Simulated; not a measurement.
A geometry from early in the relaxation of a constructed model of the (110) surface of bcc W, a pseudomorphic layer of Pt in the host's stacking (bottom of the slab: a bare face, its two planes held).

```
CELL_PARAMETERS angstrom
      2.75768     0.00000     0.00000
     -0.91923     2.59996     0.00000
      0.00000     0.00000    30.00000
ATOMIC_POSITIONS crystal
  W  0.50000 0.50000 0.26803
  W  0.00000 0.00000 0.34309
  W  0.50000 0.50000 0.41844
  W  0.00000 0.00000 0.49355
  W  0.50000 0.50000 0.57012
  W  0.00000 0.00000 0.64743
  Pt 0.50000 0.50000 0.72540
```

Model: 7-atom slab, 13.9 Å thick at the start with caps and adatoms (thin: gaps and levels are the slab's own), 14x14x1 mesh, Fermi-Dirac 0.1 eV, dipole correction, one frame; start symmetry kept, larger cells not searched; no spin, no spin-orbit, no U.

### Question
Which of the free atoms feel forces over three tenths of the largest with PBE, and what are they? Held atoms (counted from 1): 1, 2.

### Answer


| atom | Fx (eV/Å) | Fy | Fz |
|---|---|---|---|
| Pt7 | 0.00 | 0.00 | -1.31 |
| W6 | 0.00 | 0.00 | 0.51 |
